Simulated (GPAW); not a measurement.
Input and output of a relaxation of cell and atoms for a single layer of WS₂ with vacuum along c (P-6m2, 3 atoms in the cell) (GPAW).

Method of the run: LDA (Perdew-Wang 92), GPAW PAW datasets LDA (gpaw-data 1.0.1) (plane waves; GPAW).

```
CELL_PARAMETERS angstrom
      3.15391     0.00000     0.00000
     -1.57696     2.73137     0.00000
      0.00000     0.00000    16.79294
ATOMIC_POSITIONS crystal
  W  0.00000 0.00000 0.00000
  S  0.33333 0.66667 0.90800
  S  0.33333 0.66667 0.09200
```

Reference input (self-consistent single point, DFT LDA (Perdew-Wang 92), plane waves, GPAW PAW datasets LDA (gpaw-data 1.0.1)): mode = pw; ecut = 550 eV; xc = LDA; kpts = 6 6 1; mesh shift (steps) = 0 0 0; occupations.name = fermi-dirac; occupations.width = 0 eV; nbands = -8; convergence.bands = -6; symmetry.symmorphic = false; symmetry.tolerance = 0.0005; maxiter = 120. This run's input differs from it in these lines:

```diff
@@ -1,2 +1,4 @@
 from ase import Atoms
+from ase.filters import FrechetCellFilter
+from ase.optimize import BFGS
 from ase.units import GPa
@@ -18,3 +20,3 @@
             nbands=-8,
-            convergence={'bands': -6},
+            convergence={'density': 1e-05, 'bands': -6},
             symmetry={'symmorphic': False, 'tolerance': 0.0005},
@@ -23,2 +25,10 @@
 atoms.calc = calc
+
+target = FrechetCellFilter(atoms)
+
+opt = BFGS(target, logfile='-')
+converged = opt.run(fmax=0.02, steps=40)
+print('Relaxation converged:', converged)
+print('Cell:', atoms.cell.cellpar().round(4))
+print(atoms.get_scaled_positions().round(5))
```

Log, with long lists cut:

```
     iter     time        total  log10-change:
                         energy   eigst   dens
iter:   1 --:--:--   -25.181434   +0.48
iter:   2 --:--:--   -25.190824   -0.63  -1.23
iter:   3 --:--:--   -24.923225   -1.36  -1.25
iter:   4 --:--:--   -24.887309   -1.43  -1.43
iter:   5 --:--:--   -24.873906   -1.90  -1.70
iter:   6 --:--:--   -24.915820   -1.94  -1.92
iter:   7 --:--:--   -24.848592   -2.15  -1.81
iter:   8 --:--:--   -24.849451   -2.89  -2.74
iter:   9 --:--:--   -24.848938c  -3.39  -2.56
iter:  10 --:--:--   -24.848312c  -4.01  -2.79
iter:  11 --:--:--   -24.848307c  -4.36  -3.33
iter:  12 --:--:--   -24.848300c  -4.82  -3.57
iter:  13 --:--:--   -24.848311c  -5.08  -3.58
   [... 6 lines left out ...]
iter:  20 --:--:--   -24.848289c  -6.70  -4.07
iter:  21 --:--:--   -24.848288c  -6.75  -4.30
iter:  22 --:--:--   -24.848288c  -7.24  -4.66
iter:  23 --:--:--   -24.848288c  -7.39  -4.74
iter:  24 --:--:--   -24.848288c  -7.69c -5.08c
Converged after 24 iterations.

Dipole moment: (-3.472784, 2.005018, 0.000000) |e|*Ang

Energy contributions relative to reference atoms: (reference = -460165.274101)

Kinetic:        +18.838726
Potential:      -20.201047
External:        +0.000000
XC:             -23.543581
Entropy (-ST):   +0.000000
Local:           +0.057614
SIC:             +0.000000
--------------------------
Free energy:    -24.848288
Extrapolated:   -24.848288

Showing only first 2 kpts
 Kpt  Band  Eigenvalues  Occupancy
  0    11     -2.53492    2.00000
  0    12     -0.88936    2.00000
  0    13      2.10536    0.00000
  0    14      2.10539    0.00000

  1    11     -2.20097    2.00000
  1    12     -1.21409    2.00000
  1    13      1.58743    0.00000
  1    14      1.98954    0.00000

Fermi level: 0.02903

Gap: 1.837 eV
Transition (v -> c):
   [... lines left out ...]
Direct gap: 1.839 eV
Atomic positions and initial magnetic moments
Free energy:    -24.850937
Fermi level: 0.05596
Gap: 1.859 eV
Atomic positions and initial magnetic moments
Free energy:    -24.857756
Fermi level: 0.22022
Gap: 1.982 eV
Atomic positions and initial magnetic moments
   [... lines left out ...]
  0 W     0.00000    0.00000   -0.00000
  1 S    -0.00000   -0.00000   -0.00481
  2 S     0.00000   -0.00000    0.00481

BFGS:    4 --:--:--      -24.858026        0.008250
Relaxation converged: True
Cell: [  3.1223   3.1223  16.8392  90.      90.     120.    ]
[[0.      0.      0.     ]
 [0.33333 0.66667 0.90742]
 [0.33333 0.66667 0.09258]]
Energy (eV): -24.858026
Stress (GPa, Voigt): [-0.001  -0.001   0.0279 -0.      0.     -0.    ]
```

The run converged. GPAW prints stress with tension positive. 

Summary of the result:
* **Free energy E − TS (from the program's reference atoms)**: -24.8580 eV
* **Top of the valence band (on the code's own zero)**: -0.77 eV
* **Gap on the k-point mesh**: 1.99 eV
* **Pressure**: -0.01 GPa
* **Largest force (vector length)**: 0.005 eV/Å
* **Final cell**: a = b = 3.122 Å, c = 16.839 Å, α = β = 90.00°, γ = 120.00°
* **Final volume per atom (vacuum included)**: 47.39 Å³
* **Relaxation steps**: 4

The starting cell comes from a database of computed structures (which also holds hypothetical and non-ambient phases and stackings), without a prior relaxation at this level. Its lattice was rescaled by a random factor within 2.5 % of one. Spin-orbit coupling is off. The relaxation also freed c, which here only sets the thickness of the vacuum: the final c, the volume and the pressure are not properties of the layer, while a is. The relaxation keeps the symmetry of its start, so its end need not be a minimum.

Cost on one core of a shared machine: roughly 3 min.
